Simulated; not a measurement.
## Worked sum: surface energy of the CsPbBr3(010) slab, the mean of its two faces, with the listed reservoirs for the atoms in excess

Subject: the surface energy of the CsPbBr3(010) slab, the mean of its two faces, with the listed reservoirs for the atoms in excess. Reaction: 10 CsPbBr3 (Pnma) → cell A + 2 CsBr (CsCl type).

A: a slab of CsPbBr3 (Pnma) cut along (010), 46 atoms, rectangular cell of 8.53 × 8.27 Å (70.5 Å²), symmetry P2₁/c within 0.02 Å, 24.2 Å thick under 16 Å of vacuum, in-plane vectors held at the crystal's; planes from bottom to top: Pb2Br2 | Br2 | Cs2Br2 | Pb2Br4 | Cs2Br2 | Pb2Br4 | Cs2Br2 | Pb2Br4 | Cs2Br2 | Br2 | Pb2Br2; all atoms within 0.5 Å of the crystal's sites, so no reconstruction; spin state with PBE: run without spin.

The program with PAW potentials; structures come from PBE relaxations, nuclei static, no net charge. The program runs with its default PAW set. Other levels take these structures. The lattices are those relaxed with PBE, so at other levels the solids can be strained, which adds to the spread. Larger cells are relaxed from a start prepared with the learned potential CHGNet, on a coarser mesh till forces fall under 0.03 eV/Å, which some starts already meet. A dispersion term (D3(BJ), or D4 for r2SCAN) was computed beside these levels and is taken off wherever the name lacks it. Space groups of crystals are read within 0.01 Å. Spin-orbit coupling is left out.

Total energies of the cells in eV, at zero smearing width. They compare only within one column; the weights balance every element.

```csv
cell,atoms,weight,PBE,PBE+D3(BJ)
A: CsPbBr3(010) slab,46,+1,-242416.96629,-242425.75895
CsBr (CsCl type),2,+2,-8457.48280,-8457.89672
CsPbBr3 (Pnma),20,−5/2,-103733.42527,-103737.60248
```

PBE: (-242416.96629) + 2 × (-8457.48280) − 5/2 × (-103733.42527) = 1.6313 eV; dividing by 2 × 70.525 Å² and converting at 16.022 J/m² per eV/Å² gives 0.19 J/m².

PBE+D3(BJ): (-242425.75895) + 2 × (-8457.89672) − 5/2 × (-103737.60248) = 2.4538 eV; dividing by 2 × 70.525 Å² and converting at 16.022 J/m² per eV/Å² gives 0.28 J/m².
